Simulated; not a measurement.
## What x(Ga) = 0.5, 4 atoms, R3m does to InP

Base system: InP in the zinc blende structure (space group F-43m, No. 216; a = 5.907 Å).

The other end (x = 1) is GaP in the zinc blende structure (space group F-43m, No. 216): 20.25 Å³/atom, gap 1.85 eV.

Now apply this change: Ga replaces 50.0 % of the In, ordered in a cell of 4 atoms (starting symmetry R3m) and fully relaxed.

All numbers come from r2SCAN (PAW, scalar-relativistic without spin-orbit coupling). Settings: 10×10×10 k-points, 0.05 eV Fermi–Dirac smearing.

* **Volume per atom**: 22.98 Å³ (base 25.76 Å³)
* **Band gap**: 1.09 eV (base 1.03 eV)
* **Gap character (in this cell's own zone, which can be folded)**: direct at Γ (base direct at Γ)
* **Electron mass**: 0.15 mₑ along c, 0.094 mₑ across (at Γ) (base 0.074 mₑ (at Γ))
* **Valence-band top at Γ (three highest levels, from the VBM)**: 0.00, 0.00, -0.21 eV (base 0.00, 0.00, 0.00 eV)
* **Mixing energy**: +42 meV/atom
* **Bowing parameter b of this ordering, from Eg = [1−x] Eg[0] + x Eg[1] − b x [1−x]**: 1.4 eV (from the smallest gaps, which are direct in InP and this cell but indirect in GaP, so this isn't the bowing of the direct gap at Γ)
* **Mean first-shell distances**: In–P 2.516 Å (end compound 2.558 Å), Ga–P 2.411 Å (end compound 2.361 Å)

These are small ordered cells, not random alloys; other orderings at the same x differ. Effective masses come from finite differences of ±0.01 Å⁻¹. Stability against distortions was not tested. Labels are those of the standard path for the cell's own space group.
